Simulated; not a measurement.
```xyz
32
Lattice="4.0292 0.0000 0.0000 0.0000 5.6981 0.0000 0.0000 0.0000 34.1411" Properties=species:S:1:pos:R:3 pbc="T T T"
Mg     0.0000     0.0419     0.0725
S      2.0146     1.4518     0.0555
Mg     2.0146     2.8895     2.0605
S      0.0000     4.3079     2.0745
Mg     0.0000     0.0407     4.0832
S      2.0146     1.4644     4.0783
Mg     2.0146     2.8874     6.0947
S      0.0000     4.3124     6.0947
Mg     0.0000     0.0407     8.1063
S      2.0146     1.4644     8.1111
Mg     2.0146     2.8895    10.1289
S      0.0000     4.3079    10.1149
Mg     0.0000     0.0419    12.1169
S      2.0146     1.4518    12.1339
Mg     2.0146     2.7445    14.2318
Se     0.0000     4.3076    14.2628
Mg     0.0000    -0.0898    16.4885
Se     2.0146     1.4661    16.4763
Mg     2.0146     2.7561    18.7071
Se     0.0000     4.3095    18.7122
Mg     0.0000    -0.0922    20.9398
Se     2.0146     1.4599    20.9362
Mg     2.0146     2.7550    23.1653
Se     0.0000     4.3073    23.1653
Mg     0.0000    -0.0922    25.3907
Se     2.0146     1.4599    25.3943
Mg     2.0146     2.7561    27.6234
Se     0.0000     4.3095    27.6183
Mg     0.0000    -0.0898    29.8420
Se     2.0146     1.4661    29.8542
Mg     2.0146     2.7445    32.0987
Se     0.0000     4.3076    32.0678
```

Levels used, each named beside its values: PBE (plane waves to 420 eV, PAW); r2SCAN (plane waves to 500 eV, PAW); HSE06 (plane waves to 420 eV, PAW). Geometries and values that name no level are of the first. No spin–orbit coupling; PBE gaps are too small against experiment. Its k-point mesh 6×4×1, Fermi–Dirac width 0.01 eV. HSE06 ran on meshes of its own (5×4×5); its edges and gaps are taken over the mesh and over extra points off it, mostly where PBE has its edges.

This cell holds two materials in layers. Name them, and give its gap and the valence-band offset between them.

A (110) superlattice of 7 layers of MgS and 9 of MgSe (both in the zinc blende type), in-plane lattice that of MgS; the cell holds Mg16S7Se9 (MgS and MgSe held in this type, which need not be the stable form). Offsets are the edge of MgSe less that of MgS.
```
Item                                                                                     Value
-----------------------------------------------------------------------  ---------------------
strain of bulk MgSe held on this lattice, in plane and along the normal  -4.95 %, then +5.06 %
PBE gap of the superlattice over the mesh and listed points off it                     2.43 eV
r2SCAN gap of the superlattice over the mesh and listed points off it                  3.09 eV
valence offset, MgSe less MgS (PBE)                                                   +0.86 eV
valence offset, MgSe less MgS (HSE06 edges on the PBE line-up)                        +0.95 eV
```
